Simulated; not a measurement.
System: FeCo (model structure, started from the CsCl type, Pm-3m, No. 221, 2 atoms in the cell). Method: r²SCAN (PAW).

Run with plane-wave cutoff 560 eV, 20×20×20 k mesh, Fermi–Dirac smearing 0.05 eV, spin-polarised with parallel moments, scalar-relativistic PAW data made under PBE.

Cell (relaxed at this level):

```xyz
2
Lattice="2.8381 0.0000 0.0000 0.0000 2.8381 0.0000 0.0000 0.0000 2.8381" Properties=species:S:1:pos:R:3 pbc="T T T"
Fe     0.0000     0.0000     0.0000
Co     1.4191     1.4191     1.4191
```
Starting moments (μB, in the order of the record's atoms Fe Co): 4.0 3.0.

Problem. Estimate the bulk modulus that the calculation returns.

Solution. 
- bulk modulus = 197 GPa

The run finds no gap.

Note: the magnetic order was assumed, not searched for or taken from measurement; the bulk modulus is −V dP/dV from two relaxed cells at ±2 % in volume.

The computed numbers hold no vibrational or temperature effects.

A model structure was made by putting elements into a prototype or built by hand; here it ended with the formula and space group of a phase in our tables.

The program is a first-principles code.
